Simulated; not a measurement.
Starting structure for Si on a Zn site (surface) in a 2x2 cell of the 1x1 (10-10) surface of wurtzite ZnO (cut with top plane O + Zn).

Host crystal: wurtzite ZnO, with a band gap (PBE, scalar-relativistic without spin-orbit coupling).

```xyz
64
Lattice="6.5590 0.0000 0.0000 0.0000 10.5876 0.0000 0.0000 0.0000 28.5000" Properties=species:S:1:pos:R:3 pbc="T T T"
O      1.6397     1.9980     9.5337
O      1.6397     7.2918     9.5337
O      4.9192     1.9980     9.5337
O      4.9192     7.2918     9.5337
Zn     1.6397     5.4592     9.8703
Zn     1.6397    10.7530     9.8703
Zn     4.9192     5.4592     9.8703
Zn     4.9192    10.7530     9.8703
O      0.0000     4.6170    10.4747
O      0.0000     9.9108    10.4747
O      3.2795     4.6170    10.4747
O      3.2795     9.9108    10.4747
Zn     0.0000     2.6193    10.3425
Zn     0.0000     7.9131    10.3425
Zn     3.2795     2.6193    10.3425
Zn     3.2795     7.9131    10.3425
O      0.0000     1.9680    12.3364
O      0.0000     7.2618    12.3364
O      3.2795     1.9680    12.3364
O      3.2795     7.2618    12.3364
Zn     0.0000     5.2726    12.4339
Zn     0.0000    10.5664    12.4339
Zn     3.2795     5.2726    12.4339
Zn     3.2795    10.5664    12.4339
O      1.6397     4.6064    13.3227
O      1.6397     9.9002    13.3227
O      4.9192     4.6064    13.3227
O      4.9192     9.9002    13.3227
Zn     1.6397     2.5965    13.2567
Zn     1.6397     7.8903    13.2567
Zn     4.9192     2.5965    13.2567
Zn     4.9192     7.8903    13.2567
O      1.6397     1.9595    15.1773
O      1.6397     7.2533    15.1773
O      4.9192     1.9595    15.1773
O      4.9192     7.2533    15.1773
Zn     1.6397     5.2434    15.2433
Zn     1.6397    10.5372    15.2433
Zn     4.9192     5.2434    15.2433
Zn     4.9192    10.5372    15.2433
O      0.0000     4.6149    16.1636
O      0.0000     9.9087    16.1636
O      3.2795     4.6149    16.1636
O      3.2795     9.9087    16.1636
Zn     0.0000     2.6257    16.0661
Zn     0.0000     7.9195    16.0661
Zn     3.2795     2.6257    16.0661
Zn     3.2795     7.9195    16.0661
O      0.0000     1.9701    18.0253
O      0.0000     7.2639    18.0253
O      3.2795     1.9701    18.0253
O      3.2795     7.2639    18.0253
Zn     0.0000     5.2662    18.1575
Zn     0.0000    10.5600    18.1575
Zn     3.2795     5.2662    18.1575
Zn     3.2795    10.5600    18.1575
O      1.6397     4.6449    18.9663
O      1.6397     9.9387    18.9663
O      4.9192     4.6449    18.9663
O      4.9192     9.9387    18.9663
Si     1.6397     2.8123    18.6297
Zn     1.6397     8.1061    18.6297
Zn     4.9192     2.8123    18.6297
Zn     4.9192     8.1061    18.6297
```

Calculation: PBE (plane waves to 420 eV, PAW).

Model: 64-atom slab, 9.4 Å thick at the start (thin: gaps and levels are the slab's own), 3x2x1 mesh, Fermi-Dirac 0.01 eV, dipole correction, 12 atoms held, the rest relaxed; start symmetry kept, larger cells not searched; no spin, no spin-orbit, no U. Held atoms (counted from 1): 1, 2, 3, 4, 5, 6, 7, 8, 13, 14, 15, 16.

Problem. Which atoms move most when this structure relaxes, how far, and what energy is gained?

Solution. the energy falls by 1.66 eV. Moves over a fifth of the largest (Å, atoms counted from 1):

```json
[
 {"atom": "O57", "Δx": "0.00", "Δy": "-0.38", "Δz": "-0.29"},
 {"atom": "Si61", "Δx": "0.00", "Δy": "-0.18", "Δz": "0.41"},
 {"atom": "O49", "Δx": "0.20", "Δy": "0.07", "Δz": "0.08"},
 {"atom": "O51", "Δx": "-0.20", "Δy": "0.07", "Δz": "0.08"},
 {"atom": "Zn53", "Δx": "-0.03", "Δy": "-0.09", "Δz": "-0.08"},
 {"atom": "Zn55", "Δx": "0.03", "Δy": "-0.09", "Δz": "-0.08"},
 {"atom": "Zn63", "Δx": "0.00", "Δy": "-0.11", "Δz": "0.04"},
 {"atom": "O59", "Δx": "0.00", "Δy": "-0.09", "Δz": "-0.03"}
]
```

Path of the relaxation:

```csv
step,E − E_final (eV)
1,1.664
2,0.973
3,0.220
4,0.114
5,0.047
6,0.002
7,0.000
```
